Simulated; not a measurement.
Starting geometry of a relaxation of a model of amorphous Ge-Sb-Te (Ge30Sb15Te33), as a machine-learned potential (CHGNet) left it. It is a model cell: composition and starting density were chosen by hand, and all elements were melted together.

```yaml
crystal:
  lattice:
    - [13.11065, 0.00000, 0.00000]
    - [0.00000, 13.11065, 0.00000]
    - [0.00000, 0.00000, 13.11065]
  atoms:
    - { symbol: Ge, position: [0.84322, 0.80612, 0.76000] }
    - { symbol: Ge, position: [0.33857, 0.03867, 0.36895] }
    - { symbol: Ge, position: [0.10901, 0.17750, 0.48879] }
    - { symbol: Ge, position: [0.47475, 0.23470, 0.96310] }
    - { symbol: Ge, position: [0.76751, 0.47177, 0.93070] }
    - { symbol: Ge, position: [0.39973, 0.88332, 0.46416] }
    - { symbol: Ge, position: [0.18826, 0.25252, 0.93761] }
    - { symbol: Ge, position: [0.71553, 0.30982, 0.77990] }
    - { symbol: Ge, position: [0.85451, 0.53118, 0.60657] }
    - { symbol: Ge, position: [0.34096, 0.59218, 0.43326] }
    - { symbol: Ge, position: [0.46708, 0.69968, 0.65319] }
    - { symbol: Ge, position: [0.39979, 0.51590, 0.14477] }
    - { symbol: Ge, position: [0.62969, 0.03744, 0.54763] }
    - { symbol: Ge, position: [0.21759, 0.89681, 0.05808] }
    - { symbol: Ge, position: [0.08925, 0.52264, 0.85179] }
    - { symbol: Ge, position: [0.19114, 0.28069, 0.23741] }
    - { symbol: Ge, position: [0.50969, 0.73526, 0.96339] }
    - { symbol: Ge, position: [0.96856, 0.05379, 0.87251] }
    - { symbol: Ge, position: [0.61076, 0.46951, 0.80876] }
    - { symbol: Ge, position: [0.63606, 0.29057, 0.19106] }
    - { symbol: Ge, position: [0.13864, 0.01437, 0.37616] }
    - { symbol: Ge, position: [0.01986, 0.24458, 0.65701] }
    - { symbol: Ge, position: [0.46214, 0.11105, 0.81752] }
    - { symbol: Ge, position: [0.95587, 0.02113, 0.29614] }
    - { symbol: Ge, position: [0.25112, 0.89708, 0.75436] }
    - { symbol: Ge, position: [0.71764, 0.54060, 0.29958] }
    - { symbol: Ge, position: [0.27974, 0.74622, 0.52091] }
    - { symbol: Ge, position: [0.92486, 0.34284, 0.07965] }
    - { symbol: Ge, position: [0.40190, 0.11835, 0.10179] }
    - { symbol: Ge, position: [0.69447, 0.03323, 0.01725] }
    - { symbol: Sb, position: [0.22034, 0.83323, 0.26117] }
    - { symbol: Sb, position: [0.67844, 0.24481, 0.97516] }
    - { symbol: Sb, position: [0.92877, 0.81845, 0.05272] }
    - { symbol: Sb, position: [0.42364, 0.93015, 0.20278] }
    - { symbol: Sb, position: [0.06754, 0.73645, 0.51195] }
    - { symbol: Sb, position: [0.68045, 0.75342, 0.26147] }
    - { symbol: Sb, position: [0.92821, 0.05023, 0.65798] }
    - { symbol: Sb, position: [0.31613, 0.32453, 0.69680] }
    - { symbol: Sb, position: [0.06935, 0.66408, 0.29561] }
    - { symbol: Sb, position: [0.83399, 0.52542, 0.12118] }
    - { symbol: Sb, position: [0.03385, 0.62357, 0.07220] }
    - { symbol: Sb, position: [0.52567, 0.15945, 0.40576] }
    - { symbol: Sb, position: [0.64956, 0.56967, 0.63310] }
    - { symbol: Sb, position: [0.02240, 0.31835, 0.36606] }
    - { symbol: Sb, position: [0.16183, 0.65458, 0.69665] }
    - { symbol: Te, position: [0.56851, 0.21880, 0.67021] }
    - { symbol: Te, position: [0.60175, 0.84453, 0.45380] }
    - { symbol: Te, position: [0.34227, 0.69096, 0.82160] }
    - { symbol: Te, position: [0.70175, 0.80672, 0.04504] }
    - { symbol: Te, position: [0.12900, 0.41725, 0.08244] }
    - { symbol: Te, position: [0.90418, 0.04356, 0.07789] }
    - { symbol: Te, position: [0.62236, 0.36468, 0.38592] }
    - { symbol: Te, position: [0.49698, 0.62344, 0.30566] }
    - { symbol: Te, position: [0.43977, 0.95844, 0.65193] }
    - { symbol: Te, position: [0.18448, 0.10941, 0.10114] }
    - { symbol: Te, position: [0.11802, 0.43609, 0.65431] }
    - { symbol: Te, position: [0.83474, 0.32059, 0.59878] }
    - { symbol: Te, position: [0.89724, 0.59600, 0.82026] }
    - { symbol: Te, position: [0.42831, 0.94460, 0.96694] }
    - { symbol: Te, position: [0.28210, 0.68362, 0.09799] }
    - { symbol: Te, position: [0.31597, 0.21473, 0.49457] }
    - { symbol: Te, position: [0.84855, 0.75363, 0.56369] }
    - { symbol: Te, position: [0.36106, 0.39550, 0.90185] }
    - { symbol: Te, position: [0.61170, 0.06135, 0.21778] }
    - { symbol: Te, position: [0.08247, 0.86293, 0.88698] }
    - { symbol: Te, position: [0.89903, 0.82274, 0.28624] }
    - { symbol: Te, position: [0.76116, 0.01081, 0.80351] }
    - { symbol: Te, position: [0.97693, 0.26836, 0.87533] }
    - { symbol: Te, position: [0.43404, 0.49297, 0.58672] }
    - { symbol: Te, position: [0.63184, 0.75190, 0.77646] }
    - { symbol: Te, position: [0.84451, 0.25154, 0.24572] }
    - { symbol: Te, position: [0.24532, 0.12057, 0.78627] }
    - { symbol: Te, position: [0.90342, 0.51444, 0.39170] }
    - { symbol: Te, position: [0.83269, 0.06207, 0.45555] }
    - { symbol: Te, position: [0.40816, 0.30833, 0.20793] }
    - { symbol: Te, position: [0.19847, 0.46907, 0.36458] }
    - { symbol: Te, position: [0.11925, 0.95243, 0.57827] }
    - { symbol: Te, position: [0.57151, 0.53541, 0.02081] }
```

Method: PBE-D3(BJ), scalar-relativistic without spin-orbit coupling, PAW (unnamed code default set, large-core Te) (plane waves to 420 eV). Sampling: one k-point at (1/4, 1/4, 1/4); Fermi-Dirac width 0.05 eV; collinear spin, started from a total moment of 1 μB (the moments died out). One k-point is coarse where levels lie close to the Fermi energy, as here: forces can move by some tenths of an eV/Å on a denser mesh. The cell may change its volume and shape.

Cut-offs for bonds: Ge-Ge 2.85 Å, Ge-Sb 3.12 Å, Ge-Te 3.18 Å, Sb-Sb 3.34 Å, Sb-Te 3.36 Å, Te-Te 3.31 Å.

Task: What does the relaxation do?

Result: The energy falls by 119 meV/atom in 59 steps, and the largest force component goes from 0.83 to 0.022 eV/Å. The run converged. The volume changes by -1.6 %, to 2217.7 Å³ (the energy change holds a step of up to some meV/atom where a fresh plane-wave basis is taken at the new cell). Stress components of up to 0.1 GPa stay. Mean coordination at one set of cut-offs (metal atoms count anions alone where O, N, F or Cl are present): Ge 4.53 to 3.93, Sb 4.87 to 4.67, Te 3.79 to 3.58.

Task: How do the atoms move (Å, apart from the cell's own change and a common shift)?

Result: 
| atom | dx | dy | dz |
|---|---|---|---|
| Ge13 | 1.14 | -1.89 | 0.86 |
| Sb44 | -2.00 | 0.95 | 0.13 |
| Ge26 | -1.86 | 1.16 | -0.02 |
| Ge8 | 0.42 | -1.85 | -0.36 |
| Te53 | -1.47 | 1.00 | -0.17 |
| Sb43 | 1.32 | 0.73 | -0.86 |
| Ge25 | 0.90 | -1.25 | 0.62 |
| Te73 | -1.09 | 1.06 | -0.48 |
| Ge2 | 0.25 | 1.44 | 0.20 |
| Te71 | 1.12 | -0.87 | 0.18 |
| Te49 | 0.95 | -1.03 | -0.07 |
| Te59 | 0.72 | -0.66 | 0.99 |
| Sb35 | 0.55 | 0.62 | -1.08 |
| Ge24 | -0.07 | 0.04 | 1.36 |
| Ge14 | 0.76 | -0.25 | -1.11 |
| Ge12 | -1.11 | 0.49 | 0.35 |
| Sb31 | -0.59 | 1.04 | -0.37 |
| Te70 | 0.21 | -1.19 | -0.25 |
| Te78 | -0.53 | 0.28 | 1.07 |
| Te61 | -0.56 | 1.04 | -0.27 |
| Sb45 | -0.18 | 1.18 | -0.01 |
| Ge9 | 1.10 | 0.35 | 0.21 |
| Sb37 | 1.04 | -0.18 | -0.50 |
| Te62 | 0.54 | 0.81 | 0.59 |
| Te77 | 1.00 | 0.08 | -0.48 |
| Te74 | -0.48 | 0.41 | 0.90 |
| Te48 | 0.41 | -1.01 | 0.11 |
| Sb40 | -0.34 | -1.03 | 0.17 |
| Sb42 | 0.47 | -0.56 | 0.81 |
| Te76 | -1.06 | 0.09 | -0.19 |
| Te60 | -0.88 | 0.08 | -0.58 |
| Ge1 | 0.19 | -0.67 | 0.75 |
| Sb36 | -0.22 | 0.83 | -0.52 |
| Te63 | 0.94 | -0.25 | -0.12 |
| Ge3 | -0.63 | 0.73 | 0.00 |
| Te54 | 0.48 | -0.75 | 0.35 |
| Sb33 | 0.62 | 0.40 | 0.56 |
| Te69 | 0.83 | 0.02 | -0.33 |
| Ge15 | 0.76 | 0.44 | -0.15 |
| Ge19 | -0.02 | -0.39 | -0.79 |
| Ge23 | -0.69 | -0.48 | -0.14 |
| Ge21 | 0.39 | 0.63 | -0.38 |
| Ge5 | -0.81 | -0.10 | 0.18 |
| Sb41 | -0.74 | -0.28 | -0.20 |
| Sb34 | -0.19 | 0.61 | 0.49 |
| Ge22 | 0.00 | 0.75 | 0.00 |
| Te57 | 0.04 | 0.73 | 0.14 |
| Ge7 | -0.20 | 0.58 | -0.40 |
| Ge10 | -0.47 | -0.48 | 0.27 |
| Ge4 | 0.12 | -0.57 | -0.43 |
| Te64 | 0.37 | 0.19 | 0.56 |
| Te56 | 0.60 | 0.34 | 0.06 |
| Te67 | -0.18 | -0.55 | 0.37 |
| Ge17 | 0.65 | -0.24 | -0.02 |
| Ge16 | -0.58 | -0.34 | -0.11 |
| Te66 | -0.35 | 0.40 | 0.36 |
| Te58 | 0.04 | -0.62 | 0.14 |
| Sb39 | -0.37 | -0.23 | -0.40 |
| Ge28 | -0.17 | -0.52 | -0.20 |
| Te72 | -0.45 | 0.28 | -0.17 |
| Te52 | 0.22 | -0.50 | 0.09 |
| Te55 | -0.11 | 0.34 | -0.41 |
| Te65 | -0.45 | -0.03 | -0.21 |
| Te46 | -0.43 | -0.08 | -0.04 |
| Te50 | -0.37 | 0.07 | -0.19 |
| Te47 | 0.02 | -0.42 | -0.02 |
| Sb38 | 0.33 | 0.05 | -0.24 |
| Ge29 | -0.24 | 0.32 | 0.03 |
| Te68 | -0.24 | -0.05 | -0.28 |
| Ge18 | -0.12 | -0.17 | -0.30 |
| Ge27 | 0.08 | -0.35 | 0.06 |
| Ge11 | 0.00 | -0.24 | -0.27 |
| Ge30 | 0.10 | -0.07 | 0.34 |
| Sb32 | 0.13 | -0.17 | -0.28 |
| Ge6 | 0.14 | 0.12 | 0.22 |
| Te51 | 0.23 | 0.04 | -0.17 |
| Te75 | 0.16 | -0.20 | 0.03 |
| Ge20 | -0.04 | -0.20 | 0.03 |
